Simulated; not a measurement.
# Point defects in Ru

The reference is a 16-atom supercell of Ru in the hcp (Mg type) structure (space group P6_3/mmc, No. 194; a = 2.722 Å, c = 4.291 Å) at its relaxed geometry.

One neutral defect a cell, atoms relaxed at fixed cell.

Computed with PBE (PAW; 420 eV plane waves; spin-orbit coupling left out).

```tsv
change	largest displacement of a host atom from its site in the perfect cell	pressure
perfect supercell	–	0.0 GPa
H interstitial (started 1.90 Å from the nearest host atom)	0.04 Å	3.2 GPa
Ru vacancy, symmetric start	0.07 Å	-5.7 GPa
Ru interstitial (started 1.90 Å from the nearest host atom), symmetric start	0.60 Å	38.3 GPa
H interstitial (started 1.61 Å from the nearest host atom)	0.09 Å	4.9 GPa
```

In so small a cell the defect repeats every few ångströms: this is an ordered compound, not a dilute defect. Defects with a symmetric start kept the site's symmetry and may sit on a saddle; the others started slightly shaken. All final runs are without spin polarisation.
